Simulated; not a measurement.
The reference is La2O3 (space group P-3m1, No. 164; a = 3.9065 Å, c = 6.0394 Å).

Now apply this change: every O is replaced by Se; the structure is relaxed again.

Levels (PAW, earlier PAW set): PBEsol (420 eV, no spin-orbit coupling); PBEsol+SOC (600 eV, with spin-orbit coupling).

The geometry is relaxed with PBEsol.

PBEsol lowest conduction level above the VBM at special points: Γ 1.68 eV; M 1.76 eV; K 1.93 eV; A 2.12 eV
PBEsol gap character: direct at Γ
PBEsol valence-band top at Γ: 0.00, -0.61, -0.61 eV

Problem. What does PBEsol+SOC give at this geometry for the lowest conduction level above the VBM at special points, gap character and valence-band top at Γ?

Solution. The lowest conduction level above the VBM at special points becomes Γ 1.63 eV; M 1.73 eV; K 1.89 eV; A 2.07 eV (PBEsol: Γ 1.68 eV; M 1.76 eV; K 1.93 eV; A 2.12 eV); the gap character is still direct at Γ; the valence-band top at Γ (three highest Kramers pairs, from the VBM) becomes 0.00, -0.52, -0.83 eV (PBEsol: 0.00, -0.61, -0.61 eV).

Single points use the geometry relaxed with PBEsol. The spin-orbit shifts are approximate. No phonon test of stability was made. As relaxed here, La2Se3 is a hypothetical phase, not in the database extracts checked.
